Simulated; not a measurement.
**Relaxation of cell and atoms of LaSF (P4/nmm, 6 atoms in the cell) at several settings**

```
CELL_PARAMETERS angstrom
      4.03980     0.00000     0.00000
      0.00000     4.03980     0.00000
      0.00000     0.00000     6.96970
ATOMIC_POSITIONS crystal
  F  0.00000 0.00000 0.00000
  F  0.50000 0.50000 0.00000
  La 0.50000 0.00000 0.23050
  La 0.00000 0.50000 0.76950
  S  0.50000 0.00000 0.64800
  S  0.00000 0.50000 0.35200
```

Base: PBEsol, default PAW files made with PBE. Its settings: kpoints.mp_grid.grid = 6 6 4; hamiltonian.xc = pbesol; hamiltonian.pseudopotentials = {kind: paw} (the program's default PAW files); scf.occupations.method = cold; scf.occupations.width = 0.136 eV. Starting volume 18.96 Å³ per atom.

Each line gives the change from the base single point and the result:

- relax: default → cell and atoms; relax.cell.p_target: default → 2 GPa: pressure 2.00 GPa; largest force (vector length) 0.001 eV/Å; final cell a = 3.9807 Å, b = 3.9807 Å, c = 6.8517 Å, α = 90.00°, β = 90.00°, γ = 90.00°; final volume per atom 18.10 Å³; relaxation steps 8; free energy against the base single point -2.5 meV/atom.
- relax: default → cell and atoms: pressure 0.00 GPa; final cell a = b = 4.0042 Å, c = 6.9013 Å, α = β = γ = 90.00°; final volume per atom 18.44 Å³; relaxation steps 8; free energy against the base single point -4.6 meV/atom.

The starting cell comes from a database of published, mostly measured structures (it also holds non-ambient and calculated ones), without a prior relaxation at this level. The program's pressure includes its estimate of the finite-basis (Pulay) stress.

Left out of this page: 1 run of the series held back from this collection.

Keys are those of the program.
